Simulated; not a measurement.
Base system: NaF in the rock salt structure (space group Fm-3m, No. 225; a = 4.7012 Å). Axes: x, y, z lie along the cube axes.

The values are results of PBE, without spin-orbit coupling, not measurements.

Strains are applied to the cell and any free atomic positions relax.

One change was made to it. Results:

The electron mass becomes 0.57 mₑ (at Γ) (base: 0.56 mₑ (at Γ)); the band gap decreases by 0.05 eV to 6.04 eV; the energy grows by 0.4 meV/atom.

Which change produced these results?
A) uniaxial strain ε_zz = +2.00 %
B) uniaxial strain ε_zz = +3.00 %
C) uniaxial strain ε_zz = +1.00 %
D) uniaxial strain ε_zz = −0.50 %
E) uniaxial strain ε_zz = −1.50 %

C, uniaxial strain ε_zz = +1.00 %. For comparison, the band gap in the other runs: uniaxial strain ε_zz = +3.00 % gives 5.93 eV; uniaxial strain ε_zz = −0.50 % gives 6.11 eV; uniaxial strain ε_zz = +2.00 % gives 5.98 eV; uniaxial strain ε_zz = −1.50 % gives 6.16 eV.

Effective masses come from finite differences of ±0.01 Å⁻¹. No phonon test of stability was made.
